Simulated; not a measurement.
Start from RbCaH₃ in the cubic perovskite structure (space group Pm-3m, No. 221; a = 4.4716 Å). Axes: x, y, z lie along the cube axes.

One thing is altered: the cell is stretched by 2.11 % along x with no lateral relaxation; the atoms relax in the strained cell.

Levels (PAW): PBEsol (420 eV, no SOC); r2SCAN (500 eV, no spin-orbit coupling); HSE06 (420 eV, without spin-orbit coupling).

At the geometry relaxed with PBEsol, these levels gave the following band gaps, in shuffled order: (a) 3.05 eV, (b) 4.44 eV, (c) 3.75 eV.

**Question.** Match each gap to its level.

**Answer.** (a) PBEsol; (b) HSE06; (c) r2SCAN.

Single points use the geometry relaxed with PBEsol. The hybrid gap comes from the SCF mesh plus the semilocal run's edge points and a few special points and is an upper bound. Stability against distortions was not tested. Many cubic perovskites are stable only at high temperature; tilts and polar distortions were not tested.
